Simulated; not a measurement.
Start from AlN in the zinc blende structure (space group F-43m, No. 216; a = 4.403 Å). Axes: x, y, z lie along the cube axes.

Method: PBE, PAW, cutoff 420 eV, no spin-orbit coupling.

Strains are applied to the cell and any free atomic positions relax; under biaxial strain the out-of-plane vector relaxes too.

One change was made to it. Results:

| quantity | base | after |
|---|---|---|
| energy relative to the base (free energy F) | 0 meV/atom | +3.9 meV/atom |
| volume per atom | 10.67 Å³ | 10.81 Å³ |

Problem. Which of these changes matches the shifts?
A) biaxial strain −2.50 %, plane normal [001], relaxed out of plane
B) biaxial strain +2.50 %, plane normal [001], relaxed out of plane
C) biaxial strain −2.00 %, plane normal [001], relaxed out of plane
D) biaxial strain +1.50 %, plane normal [001], relaxed out of plane
E) biaxial strain −1.00 %, plane normal [001], relaxed out of plane

Solution. D, biaxial strain +1.50 %, plane normal [001], relaxed out of plane. For comparison, the energy relative to the base in the other runs: biaxial strain +2.50 %, plane normal [001], relaxed out of plane gives +11 meV/atom; biaxial strain −1.00 %, plane normal [001], relaxed out of plane gives +1.9 meV/atom; biaxial strain −2.50 %, plane normal [001], relaxed out of plane gives +12 meV/atom; biaxial strain −2.00 %, plane normal [001], relaxed out of plane gives +7.7 meV/atom.

No phonon test of stability was made. This is not the structure that AlN has at room temperature and ambient pressure.
